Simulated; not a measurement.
What Ba on a Be site does to BeO

Start from a 24-atom supercell of BeO in the wurtzite structure (space group P6_3mc, No. 186; a = 2.693 Å, c = 4.373 Å) at its relaxed geometry.

It is then changed as follows: a neutral Ba on a Be site, atoms relaxed at fixed cell, starting from a slightly rattled geometry.

Computed with PBEsol (plane waves to 420 eV, PAW, no spin-orbit coupling). Γ-centred 4×5×5 mesh, Fermi–Dirac width 0.01 eV.

The pressure goes from zero to 35.8 GPa and the gap of the supercell drops by 2.09 eV (7.51 eV → 5.42 eV). The total moment of the cell is 0.0 μB and the largest displacement of a host atom from its site in the perfect cell comes out as 0.68 Å. The shift of the substituted atom off its lattice site is 0.34 Å.

The magnetic state is the one reached from the starting moments; the real material's order can differ, and small cells can't hold many antiferromagnetic ones. The cell is small, so the values are those of an ordered compound at a high defect concentration; dilute-limit values will differ. Seeded moments were not kept for Ba on a Be site. The defect cell is spin-polarised and ends with 0.0 μB.

The program is a quantum-chemistry and plane-wave code.
